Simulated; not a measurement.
(CsPbCl3)4/(CsPbBr3)4 cubic perovskite (001) superlattice on CsPbBr3 -1.0% (CsPbCl3 and CsPbBr3 held in this type, which need not be the stable form; untilted, as the cell's symmetry holds it, where a distortion can lie lower), space group P4mm.

```
CELL_PARAMETERS angstrom
      5.94000     0.00000     0.00000
      0.00000     5.94000     0.00000
      0.00000     0.00000    46.78213
ATOMIC_POSITIONS crystal
  Cs 0.00000 0.00000 0.99936
  Cl 0.50000 0.50000 0.99728
  Pb 0.50000 0.50000 0.05783
  Cl 0.50000 0.00000 0.05822
  Cl 0.00000 0.50000 0.05822
  Cs 0.00000 0.00000 0.11883
  Cl 0.50000 0.50000 0.11856
  Pb 0.50000 0.50000 0.17920
  Cl 0.50000 0.00000 0.17925
  Cl 0.00000 0.50000 0.17925
  Cs 0.00000 0.00000 0.23991
  Cl 0.50000 0.50000 0.23986
  Pb 0.50000 0.50000 0.30047
  Cl 0.50000 0.00000 0.30044
  Cl 0.00000 0.50000 0.30044
  Cs 0.00000 0.00000 0.36129
  Cl 0.50000 0.50000 0.36115
  Pb 0.50000 0.50000 0.42154
  Cl 0.50000 0.00000 0.42115
  Cl 0.00000 0.50000 0.42115
  Cs 0.00000 0.00000 0.48342
  Br 0.50000 0.50000 0.48547
  Pb 0.50000 0.50000 0.54993
  Br 0.50000 0.00000 0.54916
  Br 0.00000 0.50000 0.54916
  Cs 0.00000 0.00000 0.61383
  Br 0.50000 0.50000 0.61419
  Pb 0.50000 0.50000 0.67855
  Br 0.50000 0.00000 0.67839
  Br 0.00000 0.50000 0.67839
  Cs 0.00000 0.00000 0.74284
  Br 0.50000 0.50000 0.74288
  Pb 0.50000 0.50000 0.80726
  Br 0.50000 0.00000 0.80734
  Br 0.00000 0.50000 0.80734
  Cs 0.00000 0.00000 0.87166
  Br 0.50000 0.50000 0.87160
  Pb 0.50000 0.50000 0.93617
  Br 0.50000 0.00000 0.93678
  Br 0.00000 0.50000 0.93678
```

Level of theory: PBE (plane waves to 420 eV, PAW). No spin–orbit coupling; in lead halide perovskites it splits the Pb 6p conduction bands and strongly lowers their edge, so the gap and the conduction levels here would change much with it. Its k-point mesh 4×4×1, Fermi–Dirac width 0.01 eV.

Question: List the levels next to the gap at Γ of this cell's own (folded) zone, from the top of the valence band (the table ends after a fixed count of bands, which can cut a degenerate set).

Answer: 
```json
[
 {"band": "v4", "E − E_v (eV)": "-1.682"},
 {"band": "v3", "E − E_v (eV)": "-1.628"},
 {"band": "v2", "E − E_v (eV)": "-1.558"},
 {"band": "v1", "E − E_v (eV)": "-1.339"},
 {"band": "c1", "E − E_v (eV)": "2.789"},
 {"band": "c2", "E − E_v (eV)": "3.259"},
 {"band": "c3", "E − E_v (eV)": "3.275"},
 {"band": "c4", "E − E_v (eV)": "3.338"}
]
```
